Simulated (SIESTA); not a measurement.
A self-consistent single point of MnFe2N2 (P-3m1, 5 atoms in the cell) with SIESTA.

Method of the run: LDA PW92, numerical atomic orbitals DZP, PseudoDojo LDA standard norm-conserving potentials (rewritten from UPF to PSML) (SIESTA 5.4.2).

The change in words: lattice scaled by 0.98. Reference geometry:
```
Mn(FeN)2
1.0
    2.93582     0.00000     0.00000
   -1.46791     2.54249     0.00000
    0.00000     0.00000     6.38501
Mn Fe N
1 2 2
Direct
  0.00000   0.00000   0.50000
  0.66667   0.33333   0.16720
  0.33333   0.66667   0.83280
  0.66667   0.33333   0.70681
  0.33333   0.66667   0.29319
```
Moments meant for the start (each program seeds them in its own way; μB, in the order of the atoms Mn Fe Fe N N): 4.0 0.0 0.0 0.0 0.0.

Reference input (self-consistent single point, DFT, LDA PW92, numerical atomic orbitals DZP, PseudoDojo LDA standard norm-conserving potentials (rewritten from UPF to PSML)): XC.functional = LDA; XC.authors = PW92; potentials = PseudoDojo LDA standard; PAO.BasisSize = DZP; PAO.EnergyShift = 0.005 Ry; MeshCutoff = 400 Ry; kgrid.MonkhorstPack = 8 8 4; OccupationFunction = FD; ElectronicTemperature = 100 meV; Spin = polarized; DM.InitSpin = [1 +4.00, 2 +0.00, 3 +0.00, 4 +0.00, 5 +0.00]; MaxSCFIterations = 150. This run's input differs from it in these lines:

```diff
@@ -13,5 +13,5 @@
 %block LatticeVectors
-     2.935816000    0.000000000    0.000000000
-    -1.467908000    2.542491000    0.000000000
-     0.000000000    0.000000000    6.385009000
+     2.877100000    0.000000000    0.000000000
+    -1.438550000    2.491641000    0.000000000
+     0.000000000    0.000000000    6.257309000
 %endblock LatticeVectors
@@ -19,7 +19,7 @@
 %block AtomicCoordinatesAndAtomicSpecies
-     0.000000000    0.000000000    3.192504500  1
-     1.467909468    0.847496153    1.067573505  2
-    -0.000001468    1.694994847    5.317435495  2
-     1.467909468    0.847496153    4.512988211  3
-    -0.000001468    1.694994847    1.872020789  3
+     0.000000000    0.000000000    3.128654500  1
+     1.438551439    0.830546169    1.046222065  2
+    -0.000001439    1.661094831    5.211086935  2
+     1.438551439    0.830546169    4.422728574  3
+    -0.000001439    1.661094831    1.834580426  3
 %endblock AtomicCoordinatesAndAtomicSpecies
```

Output (repeated stretches shortened):

```
        iscf     Eharris(eV)        E_KS(eV)     FreeEng(eV)     dDmax    Ef(eV) dHmax(eV)
   scf:    1   -10250.123352   -10318.489337   -10318.632167  0.743872 -3.401503 24.711228
     spin moment: {S} , |S| = {        0.0        0.0    2.79206 }     2.79206
   scf:    2   -10318.347392   -10328.324512   -10328.514984  0.226973 -3.984226 13.760362
     spin moment: {S} , |S| = {        0.0        0.0    3.06253 }     3.06253
   scf:    3   -10333.020418   -10335.867030   -10335.996025  0.187175 -4.286077 10.839263
     spin moment: {S} , |S| = {        0.0        0.0    2.87448 }     2.87448
   [... lines left out ...]
     spin moment: {S} , |S| = {        0.0        0.0    2.52650 }     2.52650
   scf:   33   -10339.490911   -10339.490911   -10339.627833  0.000017 -4.873500  0.000298
     spin moment: {S} , |S| = {        0.0        0.0    2.52668 }     2.52668
   scf:   34   -10339.490900   -10339.490905   -10339.627833  0.000070 -4.873513  0.000117
     spin moment: {S} , |S| = {        0.0        0.0    2.52655 }     2.52655
   scf:   35   -10339.490903   -10339.490904   -10339.627833  0.000008 -4.873515  0.000070
     spin moment: {S} , |S| = {        0.0        0.0    2.52661 }     2.52661
SCF Convergence by DM+H criterion
max |DM_out - DM_in|         :     0.0000079524
max |H_out - H_in|      (eV) :     0.0000701401
SCF cycle converged after 35 iterations

Using DM_out to compute the final energy and forces

siesta: E_KS(eV) =           -10339.4909

siesta: E_KS - E_eggbox =    -10339.4909

siesta: Atomic forces (eV/Ang):
     1   -0.000000    0.000000    0.000002
     2   -0.000023    0.000016    0.242923
     3    0.000023   -0.000016   -0.242922
     4   -0.000030    0.000021   -0.031243
     5    0.000030   -0.000021    0.031239
   Tot   -0.000000    0.000000    0.000000
   Max    0.242923
   Res    0.089433    sqrt( Sum f_i^2 / 3N )
   Max    0.242923    constrained

Stress tensor Voigt[x,y,z,yz,xz,xy] (kbar):      141.41      141.41      188.54        0.00       -0.00       -0.00
   [... lines left out ...]
siesta: FreeEng =    -10339.627833
siesta: Cell volume =         44.856773 Ang**3
siesta:        -157.11873981       -144.10916003  kBar
   [... lines left out ...]
              0.016   0.015   0.017   0.015   0.016

mulliken: Qtot =       27.237

Mulliken Atomic Populations:
Atom #   charge [q] valence [e]      Sz [e]  Species
     1     0.810942   14.189058    2.415127  Mn
     2     0.468628   15.531372    0.116876  Fe
     3     0.468627   15.531373    0.116876  Fe
     4    -0.874098    5.874098   -0.061134  N
     5    -0.874098    5.874098   -0.061134  N
 Total    -0.000000                2.526611
```

The run converged in 35 iterations. Against the reference run the free energy goes down by 77.5 meV/atom, the pressure goes from -27.99 to -15.71 GPa, the largest force goes from 0.793 to 0.243 eV/Å and the size of the net moment goes from 0.55 to 0.51 μB/atom.

The starting cell comes from a database of computed structures (which also holds hypothetical and non-ambient phases and stackings), without a prior relaxation at this level. Its lattice was rescaled by a random factor within 2.5 % of one. For this run, on top of that: lattice scaled by 0.98. Only one magnetic start was run, with the moment on Mn and none on the two Fe atoms; other orders of Mn and Fe moments were not tried and may lie lower. Values carry the incompleteness of an atom-centred basis. With a pressure of about -16 GPa the cell is away from its equilibrium volume at this level.

Cost on one core of a shared machine: roughly 2 min.
